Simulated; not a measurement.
An input for (CdS)6/(LaN)6 rock salt (001) superlattice on CdS (CdS held in this type, which need not be the stable form):

Input:
```yaml
crystal:
  lattice:
    - [3.885703663, 0.0, 0.0]
    - [0.0, 3.885703663, 0.0]
    - [0.0, 0.0, 32.002181354]
  atoms:
    - { symbol: Cd, position: [0.0, 0.0, 0.0] }
    - { symbol: S, position: [0.5, 0.5, 0.0] }
    - { symbol: Cd, position: [0.5, 0.5, 0.0858496] }
    - { symbol: S, position: [0.0, 0.0, 0.0858496] }
    - { symbol: Cd, position: [0.0, 0.0, 0.1716992] }
    - { symbol: S, position: [0.5, 0.5, 0.1716992] }
    - { symbol: Cd, position: [0.5, 0.5, 0.2575488] }
    - { symbol: S, position: [0.0, 0.0, 0.2575488] }
    - { symbol: Cd, position: [0.0, 0.0, 0.3433985] }
    - { symbol: S, position: [0.5, 0.5, 0.3433985] }
    - { symbol: Cd, position: [0.5, 0.5, 0.4292481] }
    - { symbol: S, position: [0.0, 0.0, 0.4292481] }
    - { symbol: La, position: [0.0, 0.0, 0.5125814] }
    - { symbol: N, position: [0.5, 0.5, 0.5125814] }
    - { symbol: La, position: [0.5, 0.5, 0.5933985] }
    - { symbol: N, position: [0.0, 0.0, 0.5933985] }
    - { symbol: La, position: [0.0, 0.0, 0.6742155] }
    - { symbol: N, position: [0.5, 0.5, 0.6742155] }
    - { symbol: La, position: [0.5, 0.5, 0.7550326] }
    - { symbol: N, position: [0.0, 0.0, 0.7550326] }
    - { symbol: La, position: [0.0, 0.0, 0.8358496] }
    - { symbol: N, position: [0.5, 0.5, 0.8358496] }
    - { symbol: La, position: [0.5, 0.5, 0.9166667] }
    - { symbol: N, position: [0.0, 0.0, 0.9166667] }
basis:
  ecutwfc: 420
  ecutrho_ratio: 4
  xc_grid: 2
kpoints:
  mp_grid: { grid: [8, 8, 1] }
hamiltonian:
  xc: pbe
  dispersion: none
  pseudopotentials: { kind: paw }
scf:
  n_extra_bands: 19
  occupations: { method: fermi_dirac, width: 0.01 }
output:
  forces: true
  stress: true
  eigenstates:
    kpoints:
      - [0, 0, 0]
      - [0, 0, 0.5]
      - [0.5, 0.5, 0]
      - [0.5, 0, 0]
      - [0, 0.5, 0]
    e_range: [-4.0, 6.0]
    localisation: true
relax:
  f_tol: 0.02
  max_steps: 60
  cell: { fix: [a, b, angles], stress_tol: 0.08 }
```

The numbers are results of PBE (plane waves to 420 eV, PAW), not measurements. Spin–orbit coupling is left out. Its k-point mesh 8×8×1, Fermi–Dirac width 0.01 eV.

Q: What does the end of the output print (band table and long remarks left out, numbers rounded to eight decimals)?

A: 
```
SCF converged after 6 iterations
Free energy (F): -94765.041749 eV
Harris-Foulkes:  -94765.041749 eV  (|F-HF|=2.91e-11)
Internal energy: -94765.041032 eV  (E = F + TS)
E sigma→0 (E₀):  -94765.041391 eV
Entropy (-TS):   -0.000717 eV (-0.030 meV/atom)
Fermi energy:    10.387099 eV
--- Per-component energies (eV) ---
  E_band       = -2671.516564
  E_kinetic    = 5578.181838
  E_local      = -44493.998283  (includes V_loc(G=0)·N_el)
  E_nonlocal   = 1228.819339
  E_hartree    = 20992.163461
  E_xc         = -2836.392529
  E_vxc        = -3193.360023  (∫ρ·V_xc dr)
  E_paw        = -61368.532207  (= ΣΔE_a)
  E_vpaw       = -3775.486458  (= ΣTr[D̂ρ^β])
  E_aug_tail   = 0.000623  (compensation charges beyond the density's cutoff)
  E_ewald      = -13865.283276
  E_smearing   = -0.000717  (= −TS)
  E_closure    = 0.000000  (closes the sum)
  Σ components = -94765.041749   (vs F -94765.041749, Δ=0.00e0)
--- Forces (eV/Å), atoms counted from 1 ---
  atom   1  Cd     0.00000000     0.00000000     0.00072625
  atom   2  S      0.00000000     0.00000000    -0.00345900
  atom   3  Cd     0.00000000     0.00000000     0.00301265
  atom   4  S      0.00000000     0.00000000    -0.00301003
  atom   5  Cd     0.00000000     0.00000000    -0.00075432
  atom   6  S      0.00000000     0.00000000    -0.00073614
  atom   7  Cd     0.00000000     0.00000000     0.00075432
  atom   8  S      0.00000000     0.00000000     0.00073614
  atom   9  Cd    0.00000000     0.00000000    -0.00301265
  atom  10  S      0.00000000     0.00000000     0.00301003
  atom  11  Cd     0.00000000     0.00000000    -0.00072625
  atom  12  S      0.00000000     0.00000000     0.00345900
  atom  13  La     0.00000000     0.00000000    -0.00678412
  atom  14  N      0.00000000     0.00000000    -0.00371013
  atom  15  La     0.00000000     0.00000000     0.00208943
  atom  16  N      0.00000000     0.00000000     0.00215853
  atom  17  La     0.00000000     0.00000000     0.00232793
  atom  18  N      0.00000000     0.00000000    -0.00257267
  atom  19  La     0.00000000     0.00000000    -0.00232793
  atom  20  N      0.00000000     0.00000000     0.00257267
  atom  21  La     0.00000000     0.00000000    -0.00208943
  atom  22  N      0.00000000     0.00000000    -0.00215853
  atom  23  La     0.00000000     0.00000000     0.00678412
  atom  24  N      0.00000000     0.00000000     0.00371013
  max |Σ_I F_I| component: 8.08e-28 eV/Å
--- Stress (GPa, compression-positive) ---
       -3.098591       0.000000       0.000000
        0.000000      -3.098591       0.000000
        0.000000       0.000000      -0.004737
  P = ⅓ Tr σ = -2.0673 GPa (-20.673 kbar)
--- Relaxed structure (8 steps of the walk, 7 accepted, 1 SCFs on fresh bases) ---
  F+E_penalty+E_count = -94765.04174946 eV   max|allowed force component| = 6.784e-3 eV/Å   (the final SCF, on the basis selected at the relaxed cell)
  cell:  # Å, volume = 483.5390 Å³
    - [3.88570366, 0.0, 0.0]
    - [0.0, 3.88570366, 0.0]
    - [0.0, 0.0, 32.02522568]
  atoms:
    - { symbol: Cd, position: [0.0, 0.0, -0.00788103] }
    - { symbol: S, position: [0.5, 0.5, 0.00405921] }
    - { symbol: Cd, position: [0.5, 0.5, 0.08802100] }
    - { symbol: S, position: [0.0, 0.0, 0.08463384] }
    - { symbol: Cd, position: [0.0, 0.0, 0.17049321] }
    - { symbol: S, position: [0.5, 0.5, 0.17239105] }
    - { symbol: Cd, position: [0.5, 0.5, 0.25875487] }
    - { symbol: S, position: [0.0, 0.0, 0.25685703] }
    - { symbol: Cd, position: [0.0, 0.0, 0.34122708] }
    - { symbol: S, position: [0.5, 0.5, 0.34461424] }
    - { symbol: Cd, position: [0.5, 0.5, 0.43712911] }
    - { symbol: S, position: [0.0, 0.0, 0.42518887] }
    - { symbol: La, position: [0.0, 0.0, 0.51391995] }
    - { symbol: N, position: [0.5, 0.5, 0.51668931] }
    - { symbol: La, position: [0.5, 0.5, 0.59315238] }
    - { symbol: N, position: [0.0, 0.0, 0.59204149] }
    - { symbol: La, position: [0.0, 0.0, 0.67450677] }
    - { symbol: N, position: [0.5, 0.5, 0.67523244] }
    - { symbol: La, position: [0.5, 0.5, 0.75474131] }
    - { symbol: N, position: [0.0, 0.0, 0.75401565] }
    - { symbol: La, position: [0.0, 0.0, 0.83609570] }
    - { symbol: N, position: [0.5, 0.5, 0.83720659] }
    - { symbol: La, position: [0.5, 0.5, 0.91532813] }
    - { symbol: N, position: [0.0, 0.0, 0.91255877] }
```

Cost: around 12 core-minutes (rough).
